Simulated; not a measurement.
Level of theory: PBE (plane waves to 420 eV, PAW).

Planar average of the electrostatic potential across the slab, in eV from the Fermi level, for a constructed model of the (100) surface of germanium, from a spin-polarised start, top plane replaced by bridging Te, 1x1 (bottom of the slab: dihydride, held):

```tsv
z (Å)	V (eV)
3.72	4.15
4.01	4.15
4.30	4.15
4.58	4.15
4.87	4.15
5.16	4.15
5.44	4.15
5.73	4.15
6.02	4.14
6.30	4.13
6.59	4.10
6.88	4.02
7.16	3.84
7.45	3.38
7.73	2.22
8.02	-0.25
8.31	-1.05
8.59	-1.84
8.88	-3.36
9.17	-4.05
9.45	-3.64
9.74	-3.17
10.03	-3.36
10.31	-4.16
10.60	-4.48
10.89	-3.90
11.17	-3.35
11.46	-3.49
11.74	-4.24
12.03	-4.52
12.32	-3.92
12.60	-3.36
12.89	-3.49
13.18	-4.25
13.46	-4.55
13.75	-3.95
14.04	-3.33
14.32	-3.45
14.61	-4.23
14.90	-4.59
15.18	-4.04
15.47	-3.44
15.76	-3.54
16.04	-4.30
16.33	-4.67
16.61	-4.11
16.90	-3.46
17.19	-3.50
17.47	-4.18
17.76	-4.46
18.05	-3.71
18.33	-2.66
18.62	-2.48
18.91	-1.76
19.19	0.43
19.48	1.38
19.77	-0.05
20.05	-0.78
20.34	0.99
20.62	2.84
20.91	3.61
21.20	3.95
21.48	4.11
21.77	4.18
22.06	4.21
22.34	4.22
22.63	4.23
22.92	4.23
23.20	4.23
23.49	4.23
23.78	4.23
```

Slab: 10 atoms, 11.3 Å thick at the start with caps and adatoms (thin: gaps and levels are the slab's own); k 7x7x1, smearing 0.025 eV, dipole-corrected; 4 atoms held, the rest relaxed; held to the start's symmetry, so lower structures may exist; spin-polarised, no spin-orbit, no U. The slab shows no gap on its mesh. The starting moment vanished. It is one candidate, not shown to be the stable structure of the face.

The vacuum level lies 4.23 eV above the Fermi level over the top face and 4.15 eV above it under the bottom face.
